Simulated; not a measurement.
Spinel ZnAl₂O₄, treated with revPBE (plane waves, PAW).

Settings: plane-wave cutoff 520 eV, 8×8×8 k mesh, Fermi–Dirac smearing 0.01 eV, scalar-relativistic PAW data made under PBE.

Shape and atoms are relaxed at each volume.

The direct gap at Γ against volume; x = 100 ln(V/9.933 Å³). One gap is withheld.

```json
[
 {"V (Å³/atom)": "9.536", "x": "-4.08", "gap (eV)": "4.097"},
 {"V (Å³/atom)": "9.735", "x": "-2.01", "gap (eV)": "3.946"},
 {"V (Å³/atom)": "9.933", "x": "0.00", "gap (eV)": "3.799"},
 {"V (Å³/atom)": "10.132", "x": "1.98", "gap (eV)": "3.656"},
 {"V (Å³/atom)": "10.331", "x": "3.93", "gap (eV)": "?"}
]
```

**Question.** Fit a straight line to the rows shown, give the volume deformation potential and predict the withheld gap.

**Answer.** Means of the 4 rows: x̄ = -1.027, ȳ = 3.8745 eV. Σ(x − x̄)(y − ȳ) = -1.4841 and Σ(x − x̄)² = 20.384, so the slope is -0.0728 eV per unit of x, and dE_g/d ln V = -7.3 eV. At x = 3.93: 3.8745 + (-0.0728) × (3.93 − (-1.027)) = 3.514 eV. The run gives 3.517 eV, 0.003 eV above the line.

Note: the bulk modulus comes from volumes at which shape and atoms were relaxed.
